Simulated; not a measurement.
Reference: RuAs2 (Pnnm), PBEsol, rigid bands (plane waves, PAW, scalar-relativistic); axes and stresses refer to this cell.

```xyz
6
Lattice="5.4265 0.0000 0.0000 0.0000 6.1663 0.0000 0.0000 0.0000 2.9659" Properties=species:S:1:pos:R:3 pbc="T T T"
As     1.7870     5.3337     1.4829
As     3.6395     0.8326     1.4829
As     4.5003     3.9157     0.0000
As     0.9262     2.2506     0.0000
Ru     2.7133     3.0832     1.4829
Ru     0.0000     0.0000     0.0000
```

electron mass along z: 0.69 mₑ
electron mass along x: 0.51 mₑ
hole mass along z: 0.47 mₑ

Q: Change: functional r2SCAN on the same cell. What happens to electron mass along z, electron mass along x, hole mass along z?

A: electron mass along z decreases to 0.62 mₑ; electron mass along x moves little, to 0.50 mₑ; hole mass along z drops to 0.39 mₑ.

Masses are for dilute carriers at 300 K, harmonic means over directions unless an axis is named. Spin-orbit coupling is left out in both runs, so its effect on these masses is not shown.

Formula and space group known from diffraction (Crystallography Open Database), not checked to be the room-temperature form: RuAs2 (Pnnm).
